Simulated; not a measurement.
Start of a relaxation of PbI2 on PbI2 on PbI2 (PbI2 octahedral (1T); facing I atop I, which symmetry holds and which is mostly a maximum against sliding):

```
CELL_PARAMETERS angstrom
      4.55003     0.00000     0.00000
     -2.27502     3.94044     0.00000
      0.00000     0.00000    35.42000
ATOMIC_POSITIONS crystal
  I  0.66667 0.33333 0.25409
  Pb 0.00000 0.00000 0.30689
  I  0.33333 0.66667 0.35968
  I  0.33333 0.66667 0.44720
  Pb 0.00000 0.00000 0.50000
  I  0.66667 0.33333 0.55280
  I  0.66667 0.33333 0.64032
  Pb 0.00000 0.00000 0.69311
  I  0.33333 0.66667 0.74591
```

Method: PBE+D3(BJ) (plane waves to 420 eV, PAW). Spin–orbit coupling is left out. Its k-point mesh 9×9×1, Fermi–Dirac width 0.01 eV. A dipole correction is on.

Held fixed: the whole cell; free forces relaxed under 0.012 eV/Å.

Task: What does it relax into, and how much energy is released?

Result: The energy falls by 0.979 eV, and the end has space group P-3m1, which the start had and the run cannot lower; the largest move of an atom within the cell is 1.060 Å (I1).

```
CELL_PARAMETERS angstrom
      4.55003     0.00000     0.00000
     -2.27502     3.94044     0.00000
      0.00000     0.00000    35.42000
ATOMIC_POSITIONS crystal
  I  0.66667 0.33333 0.22416
  Pb 0.00000 0.00000 0.27791
  I  0.33333 0.66667 0.33162
  I  0.33333 0.66667 0.44634
  Pb 0.00000 0.00000 0.50000
  I  0.66667 0.33333 0.55366
  I  0.66667 0.33333 0.66838
  Pb 0.00000 0.00000 0.72209
  I  0.33333 0.66667 0.77584
```
